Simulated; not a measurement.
# O on the 1x1 (101) surface of tetragonal ZrO2 (a metastable polymorph) (cut with top plane O), one in a 2x1 cell, started at the site 'top Zr'

Host crystal: tetragonal ZrO2, with a band gap (PBE, scalar-relativistic without spin-orbit coupling).

The numbers are results of HSE06, at the PBE geometry and the start's symmetry (plane waves to 420 eV, PAW), not measurements.

Model: 37-atom slab, 7.6 Å thick at the start under the adsorbate (thin: gaps and levels are the slab's own), 2x3x1 mesh, Fermi-Dirac 0.01 eV, dipole correction, single point; on the structure that PBE left under its start's symmetry; spin-polarised, ending with about 2.0 μB a cell; orders that need a larger cell were not tried, no spin-orbit, no U, no dispersion correction. The program's check for a lower electronic state was not made. It is one chosen start, not shown to be the lowest state of the adsorbate.

```json
{
  "adsorption energy against ½ O2(g) at the same level": "2.13 eV",
  "change_of_the_step_from_the_bottom_to_the_top_vacuum_level_against_the_clean_slab": "0.37 eV",
  "height of the binding atom over the mean of the host atoms within 0.3 Å of the top one": "1.512 Å",
  "magnetic_moment_of_the_cell": "2.00 μB",
  "nearest_host_atoms_of_the_binding_atom": "Zr at 2.11 Å, O at 2.27 Å, O at 2.71 Å"
}
```

A negative adsorption energy means that the adsorbate is more stable on the surface than in its reference.
